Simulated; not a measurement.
# Pressure series in hypothetical Pna2_1 BeSnN2

Consider BeSnN2 (space group Pna2_1, No. 33; a = 5.535 Å, b = 6.280 Å, c = 5.143 Å; a hypothetical phase, not in the database extracts checked).

Cell and atoms are relaxed at each pressure.

Computed with PBE, spin-orbit coupling left out.

```
pressure (GPa)  band gap (eV)
--------------  -------------
-2                       1.26
-1                       1.28
0                        1.30
0.3                         ?
0.7                      1.31
3                        1.34
5                        1.37
7.5                      1.40
10                       1.44
```

Question: Fit E_g = E₀ + αP + βP² to the rows shown and predict the withheld row.

Answer: Least squares on the printed values gives E₀ = 1.30 eV, α = 15.6 meV/GPa, β = -0.15 meV/GPa² (largest residual 0.00 eV); this predicts 1.30 eV, and the run gives 1.30 eV, in agreement.

Load acts through the strain it causes; cell and atoms are relaxed under it. No phonon test of stability was made. Competing high-pressure phases were not computed.
